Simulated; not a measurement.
zinc blende BAs, (110) cell, strained to GaN (held in plane at the lattice of GaN): strain -5.42 and -5.43 % in plane, +2.14 % along the normal after relaxing.

```yaml
crystal:
  lattice:
    - [3.21633, 0.00000, 0.00000]
    - [0.00000, 4.54853, 0.00000]
    - [0.00000, 0.00000, 3.47375]
  atoms:
    - { symbol: B, position: [0.00000, 0.99512, 0.00000] }
    - { symbol: As, position: [0.50000, 0.25488, 0.00000] }
    - { symbol: B, position: [0.50000, 0.49512, 0.50000] }
    - { symbol: As, position: [0.00000, 0.75488, 0.50000] }
```

Methods: PBE (plane waves to 420 eV, PAW); PBE with spin-orbit coupling (plane waves to 420 eV, PAW); HSE06 (plane waves to 420 eV, PAW). Geometries and values that name no level are of the first. Values not marked SOC have no spin–orbit coupling; PBE gaps are too small against experiment. Its k-point mesh 10×7×9, Fermi–Dirac width 0.01 eV. HSE06 ran on meshes of its own (6×5×6); its edges and gaps are taken over the mesh and over extra points off it, mostly where PBE has its edges.

All levels ran on one geometry.

```json
[
 {"level": "PBE", "mesh": "10×7×9", "gap (eV)": "closed, bands overlapping by 0.1", "valence edge over the mean potential (eV)": "–", "conduction edge (eV)": "–"},
 {"level": "HSE06", "mesh": "6×5×6", "gap (eV)": "(withheld)", "valence edge over the mean potential (eV)": "(withheld)", "conduction edge (eV)": "(withheld)"},
 {"level": "PBE+SOC", "mesh": "10×7×9", "gap (eV)": "closed, bands overlapping by 0.1", "valence edge over the mean potential (eV)": "–", "conduction edge (eV)": "–"}
]
```

Problem. Some entries are withheld; supply them.

Solution. 
- HSE06, gap (eV): 0.52
- HSE06, valence edge over the mean potential (eV): 4.83
- HSE06, conduction edge (eV): 5.36
